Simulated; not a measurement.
Ag interstitial in alpha quartz (the name describes the start): one set of geometries, relaxed with PBE, evaluated (PAW, plane waves to 420 eV, 500 eV under r2SCAN) with PBE, r2SCAN.

Cell and caveats: 243-site cell; Γ-point k-points; start: void with 4O nearest, no. 2; charged states image-corrected; energies good to tenths of an eV; flagged in the runs: a host whose relaxation on this sampling wasn't shown to rest, a strain field that reaches the edge of the cell, zone-centre sampling.

```tsv
quantity	PBE	r2SCAN
host gap (eV)	5.68	…
ε(+1/0) above the VBM (eV)	4.47	…
neutral formation energy against fcc Ag (eV)	4.56	…
largest moment on one atom at charge 0 (μB)	0.12	…
```

Question: Given the lower rungs, what does r2SCAN give?

Answer: 
- host gap (eV), r2SCAN: 6.32
- ε(+1/0) above the VBM (eV), r2SCAN: 5.05
- neutral formation energy against fcc Ag (eV), r2SCAN: 4.45
- largest moment on one atom at charge 0 (μB), r2SCAN: 0.11

The program is an electronic-structure code.
